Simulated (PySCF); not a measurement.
PySCF 2.14.0, B3LYP/def2-svp: Al(Cl)(I)(OMe) (C[O][Al]([Cl])[I]), 8 atoms. The geometry is a generated start, not checked to be a minimum at this level.

```json
{
 "task": "energy",
 "method": "b3lyp",
 "basis": "def2-svp",
 "mol.max_memory": "7000 MB",
 "mf.init_guess": "minao (default)",
 "mf.DIIS": "CDIIS (default)",
 "mf.diis_space": "8 (default)",
 "mf.conv_tol": "1e-09 (default)",
 "mf.grids.level": "3 (default)",
 "effective_core_potentials": "those of the basis set, past Kr",
 "basis functions (reference run)": "105",
 "grid points (reference run)": "117648"
}
```

```xyz
8

Al     0.2252     0.2970     1.5499
Cl    -0.1459    -0.8929     3.1365
I      1.1586     2.6123     1.8299
O     -0.0655    -0.1914     0.0105
C     -0.2546    -0.4117    -1.3592
H      0.3843    -1.2294    -1.6969
H     -1.2973    -0.6758    -1.5520
H     -0.0047     0.4920    -1.9188
```

The reference run uses exact four-centre integrals. Single runs; times are not shown.

Settings tried, all else as in the reference:
- COSX exchange (sgx_fit, pjs) with fitted J, mf.with_df.grids_level_i = 1, mf.with_df.grids_level_f = 4
- density fitting
- COSX exchange (sgx_fit, pjs) with fitted J, mf.with_df.grids_level_i = 1, mf.with_df.grids_level_f = 1
- COSX exchange (sgx_fit, pjs) with fitted J, mf.with_df.grids_level_i = 1, mf.with_df.grids_level_f = 3
- COSX exchange (sgx_fit, pjs) with fitted J, mf.with_df.grids_level_i = 1, mf.with_df.grids_level_f = 2 (default)
- density fitting of J alone, exact K
- density fitting, auxbasis = autoaux
- density fitting, auxbasis = def2-universal-jfit

Task: Sort the settings: which keep to the reference within 0.10 meV/atom in energy, and which don't?

Result: Within it: density fitting, auxbasis = autoaux. At the edge (between 0.75 and 1.33 times the tolerance): density fitting. Outside: COSX exchange (sgx_fit, pjs) with fitted J, mf.with_df.grids_level_i = 1, mf.with_df.grids_level_f = 1; COSX exchange (sgx_fit, pjs) with fitted J, mf.with_df.grids_level_i = 1, mf.with_df.grids_level_f = 2 (default); COSX exchange (sgx_fit, pjs) with fitted J, mf.with_df.grids_level_i = 1, mf.with_df.grids_level_f = 3; COSX exchange (sgx_fit, pjs) with fitted J, mf.with_df.grids_level_i = 1, mf.with_df.grids_level_f = 4; density fitting of J alone, exact K; density fitting, auxbasis = def2-universal-jfit.

| setting | energy against the reference |
|---|---|
| density fitting, auxbasis = autoaux | −0.0031 meV/atom |
| density fitting | −0.11 meV/atom |
| COSX exchange (sgx_fit, pjs) with fitted J, mf.with_df.grids_level_i = 1, mf.with_df.grids_level_f = 1 | −0.20 meV/atom |
| COSX exchange (sgx_fit, pjs) with fitted J, mf.with_df.grids_level_i = 1, mf.with_df.grids_level_f = 2 (default) | −0.23 meV/atom |
| COSX exchange (sgx_fit, pjs) with fitted J, mf.with_df.grids_level_i = 1, mf.with_df.grids_level_f = 3 | −0.24 meV/atom |
| COSX exchange (sgx_fit, pjs) with fitted J, mf.with_df.grids_level_i = 1, mf.with_df.grids_level_f = 4 | −0.25 meV/atom |
| density fitting of J alone, exact K | −0.25 meV/atom |
| density fitting, auxbasis = def2-universal-jfit | +4400 meV/atom |

Total energies are compared; such shifts often cancel in part in energy differences. sgx_fit (COSX, pjs=True) fits J as well, so its difference is the sum of the grid's shift in exchange and the fit's in Coulomb. def2-universal-jfit is made for Coulomb alone and misses functions that exchange needs. Also tried and not ranked: density fitting, auxbasis = def2-universal-jkfit (same energy as a listed run). The tolerance is a choice made for this comparison.
